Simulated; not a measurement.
Step 2 of the relaxation of Al on the Ta site in epsilon TaN, charge 0: positions (Å) and forces (eV/Å). All values below come from PBE, PAW (plane waves to 420 eV). 4×4×4 Γ-centred k-points, no spin polarisation. The relaxation began from host sites. No random moves were made, so the site's symmetry is held.

```
72
Lattice="10.4545 0.0000 0.0000 -5.2273 9.0539 0.0000 0.0000 0.0000 8.7642" Properties=species:S:1:pos:R:3:forces:R:3 pbc="T T T"
Ta    -0.0055     0.0173     0.0293    0.0858   -0.1917   -0.3724
Al     0.0000     3.0180     1.4607    0.0000    0.0000    0.0000
Ta     2.5823     1.5149     1.4607    0.0543   -0.0714    0.0000
N     -1.0113     1.8018     0.0209   -0.0181    0.1114    0.1489
N      2.0458    -0.0052     0.0035    0.0252    0.0060    0.0023
N      1.5589     2.7503     0.0209   -0.0875   -0.0714    0.1489
Ta    -0.0055     0.0173     2.8921    0.0858   -0.1917    0.3724
Ta     0.0000     3.0180     4.3662    0.0000    0.0000   -0.0129
Ta     2.5953     1.5215     4.3695    0.1120   -0.1070    0.1715
N     -1.0113     1.8018     2.9005   -0.0181    0.1114   -0.1489
N      2.0458    -0.0052     2.9179    0.0252    0.0060   -0.0023
N      1.5589     2.7503     2.9005   -0.0875   -0.0714   -0.1489
Ta     0.0024     0.0007     5.8428   -0.0216    0.0759    0.0000
Ta     0.0000     3.0180     7.3195    0.0000    0.0000    0.0129
Ta     2.5953     1.5215     7.3161    0.1120   -0.1070   -0.1715
N     -1.0185     1.7777     5.8428   -0.0439   -0.1265    0.0000
N      2.0535     0.0056     5.8428   -0.1008   -0.0751    0.0000
N      1.5834     2.7561     5.8428    0.1315    0.0252    0.0000
Ta    -2.5959     4.5231     0.0293   -0.2089    0.0215   -0.3724
Ta    -2.6110     7.5341     1.4607    0.0232    0.0522    0.0000
Ta     0.0106     6.0059     1.4607    0.0347    0.0827    0.0000
N     -3.6337     6.2954    -0.0039   -0.0116    0.0298    0.0335
N     -0.5476     4.5019     0.0209    0.1055   -0.0401    0.1489
N     -1.0183     7.2693     0.0048   -0.0333    0.0031   -0.0330
Ta    -2.5959     4.5231     2.8921   -0.2089    0.0215    0.3724
Ta    -2.6058     7.5449     4.3834   -0.0303    0.0125   -0.0072
Ta    -0.0017     6.0139     4.3695    0.0366    0.1505    0.1715
N     -3.6337     6.2954     2.9253   -0.0116    0.0298   -0.0335
N     -0.5476     4.5019     2.9005    0.1055   -0.0401   -0.1489
N     -1.0183     7.2693     2.9166   -0.0333    0.0031    0.0330
Ta    -2.6142     4.5245     5.8428    0.0766   -0.0193    0.0000
Ta    -2.6058     7.5449     7.3022   -0.0303    0.0125    0.0072
Ta    -0.0017     6.0139     7.3161    0.0366    0.1505   -0.1715
N     -3.6365     6.3030     5.8428    0.0058   -0.0502    0.0000
N     -0.5649     4.5201     5.8428   -0.0876    0.1013    0.0000
N     -1.0153     7.2696     5.8428   -0.0899    0.0967    0.0000
Ta     5.2273     0.0000    -0.0007    0.0000    0.0000    0.0474
Ta     5.2166     3.0211     1.4607    0.0336   -0.0461    0.0000
Ta     7.8617     1.5332     1.4607   -0.0889   -0.0113    0.0000
N      4.1910     1.7742     0.0048    0.0193    0.0272   -0.0330
N      7.2819     0.0104     0.0048    0.0139   -0.0304   -0.0330
N      6.8135     2.7578     0.0035   -0.0074   -0.0248    0.0023
Ta     5.2273     0.0000     2.9221    0.0000    0.0000   -0.0474
Ta     5.2233     3.0112     4.3834    0.0260    0.0200   -0.0072
Ta     7.8609     1.5186     4.3695   -0.1487   -0.0435    0.1715
N      4.1910     1.7742     2.9166    0.0193    0.0272    0.0330
N      7.2819     0.0104     2.9166    0.0139   -0.0304    0.0330
N      6.8135     2.7578     2.9179   -0.0074   -0.0248   -0.0023
Ta     5.2273     0.0000     5.8428    0.0000    0.0000    0.0000
Ta     5.2233     3.0112     7.3022    0.0260    0.0200    0.0072
Ta     7.8609     1.5186     7.3161   -0.1487   -0.0435   -0.1715
N      4.1896     1.7714     5.8428    0.1287    0.0295    0.0000
N      7.2802     0.0129     5.8428   -0.0388   -0.1262    0.0000
N      6.8190     2.7458     5.8428   -0.0146    0.1249    0.0000
Ta     2.6014     4.5135     0.0293    0.1231    0.1701   -0.3724
Ta     2.6217     7.5526     1.4607   -0.0568   -0.0060    0.0000
Ta     5.2273     6.0359     1.4607    0.0000    0.0000    0.0000
N      1.5953     6.3013     0.0035   -0.0177    0.0188    0.0023
N      4.6552     4.5261    -0.0039    0.0316   -0.0048    0.0335
N      4.2058     7.2862    -0.0039   -0.0200   -0.0250    0.0335
Ta     2.6014     4.5135     2.8921    0.1231    0.1701    0.3724
Ta     2.6098     7.5517     4.3834    0.0043   -0.0325   -0.0072
Ta     5.2273     6.0359     4.3842    0.0000    0.0000   -0.0376
N      1.5953     6.3013     2.9179   -0.0177    0.0188   -0.0023
N      4.6552     4.5261     2.9253    0.0316   -0.0048   -0.0335
N      4.2058     7.2862     2.9253   -0.0200   -0.0250   -0.0335
Ta     2.6118     4.5286     5.8428   -0.0550   -0.0567    0.0000
Ta     2.6098     7.5517     7.3022    0.0043   -0.0325    0.0072
Ta     5.2273     6.0359     7.3015    0.0000    0.0000    0.0376
N      1.5821     6.3025     5.8428    0.1155   -0.0498    0.0000
N      4.6632     4.5248     5.8428   -0.0463    0.0200    0.0000
N      4.2006     7.2800     5.8428    0.0405    0.0301    0.0000
```

The cell's energy here lies 0.044 eV above the relaxed end, reached after 5 steps.
